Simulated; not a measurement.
Given:

```yaml
crystal:
  lattice:
    - [2.84082, 0.00000, 0.00000]
    - [0.00000, 4.19688, 0.00000]
    - [0.00000, 0.00000, 4.89298]
  atoms:
    - { symbol: Al, position: [0.50000, 0.27443, 0.48959] }
    - { symbol: Al, position: [0.00000, 0.72557, 0.98959] }
    - { symbol: H, position: [0.50000, 0.20264, 0.97727] }
    - { symbol: H, position: [0.00000, 0.79736, 0.47727] }
    - { symbol: O, position: [0.00000, 0.50451, 0.64721] }
    - { symbol: O, position: [0.50000, 0.49549, 0.14721] }
    - { symbol: O, position: [0.00000, 0.00008, 0.35134] }
    - { symbol: O, position: [0.50000, 0.99992, 0.85134] }
```

No spin polarisation.

Method: PBEsol, PAW, cutoff 420 eV, without spin-orbit coupling. k-mesh 12×8×7 (Γ-centred); smearing 0.05 eV (Fermi–Dirac).

Problem. What stress (xx, yy, zz, yz, xz, xy; compression positive) does the calculation give?

Solution. (-3.33, -1.27, -11.71, 0.00, 0.00, 0.00) GPa.

Problem. Estimate the space group.

Solution. Pmn2_1 (No. 31).

The cells carry an imposed strain or load. Stability against distortions was not tested. The cell was made from AlHO2 (space group Pmn2_1, No. 31) by this change: uniaxial strain ε_zz = +3.90 %.
